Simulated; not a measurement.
**Response to strain in Ce**

The reference is Ce in the fcc (Cu type) structure (space group Fm-3m, No. 225; a = 4.582 Å).

Strains are applied to the cell and any free atomic positions relax.

Level of theory: PBEsol, no SOC.

Notes on the quantities. energy relative to the base: free energy F.

```csv
isotropic strain (%),energy relative to the base (meV/atom)
-4.66,85.9
-1.95,?
-0.61,1.3
0,0.0
0.86,2.5
```

### Question
Fit ΔE = Aε² + Bε³ (ε in %) to the rows shown and predict the withheld row.

### Answer
Least squares on the printed values gives A = 3.46 and B = -0.11 meV/atom (largest residual 0.0 meV/atom); this predicts 14.0 meV/atom, and the run gives 13.7 meV/atom, 0.3 lower.

Open 4f shells without U are poorly described, and the f state was not checked. Whether these cells are dynamically stable was not tested. Starting moments died away, wholly or in part, for the base; another magnetic solution may exist. All final runs are without spin polarisation.
